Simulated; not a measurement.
This concerns the surface energy of the Ag(111) slab, the mean of its two faces. Reaction: 8 Ag (fcc) → cell A.

Cell A: a slab of Ag (fcc, Fm-3m) cut along (111), 8 atoms, hexagonal cell of 2.93 Å (7.4 Å²), symmetry P-3m1, 16.7 Å thick under 16 Å of vacuum, in-plane vectors held at the crystal's; planes from bottom to top: Ag × 8; all atoms within 0.5 Å of the crystal's sites, so no reconstruction; spin state with PBE: run without spin, k-point mesh 18×18×1.
```
CELL_PARAMETERS angstrom
      2.93298     0.00000     0.00000
      1.46649     2.54003     0.00000
      0.00000     0.00000    32.76336
ATOMIC_POSITIONS crystal
  Ag 0.66667 0.66667 0.24512
  Ag 0.00000 0.00000 0.31788
  Ag 0.33333 0.33333 0.39054
  Ag 0.66667 0.66667 0.46344
  Ag 0.00000 0.00000 0.53656
  Ag 0.33333 0.33333 0.60946
  Ag 0.66667 0.66667 0.68212
  Ag 0.00000 0.00000 0.75488
```

Reference: Ag (fcc, Fm-3m), 1 atom in the cell, a perfect crystal on lattice vectors that match the other cells', k-point mesh 18×18×19 on the run's own vectors.

Computed with an electronic-structure code (plane waves, PAW), the program's default PAW set, cutoff 420 eV, 500 eV for r2SCAN. The structures are at rest with PBE, within the held lattices; other levels are single points on them. Neutral cells; Fermi-Dirac smearing of at most 0.10 eV in the solids, energies taken to zero width. The lattices are those relaxed with PBE, so at other levels the solids can be strained, which adds to the spread. A dispersion term (D3(BJ), or D4 for r2SCAN) was computed beside these levels and is taken off wherever the name lacks it. No zero-point or thermal terms. No structure search was made; lower ones may exist. No correction for cell size.

### Question
Estimate the value that r2SCAN returns for this input.

### Answer
0.91 J/m², for 8 Ag (fcc) → cell A.

### Question
What do PBE+D3(BJ) and r2SCAN+D4 give, and how wide is the spread of these two and r2SCAN?

### Answer
```json
[
 {"Functional": "PBE+D3(BJ)", "value (J/m²)": "1.31", "less r2SCAN": "0.40"},
 {"Functional": "r2SCAN+D4", "value (J/m²)": "1.12", "less r2SCAN": "0.21"}
]
```

These three levels span 0.40 J/m² (PBE without dispersion is not among them), from r2SCAN (0.91) to PBE+D3(BJ) (1.31).

The program is a first-principles code.
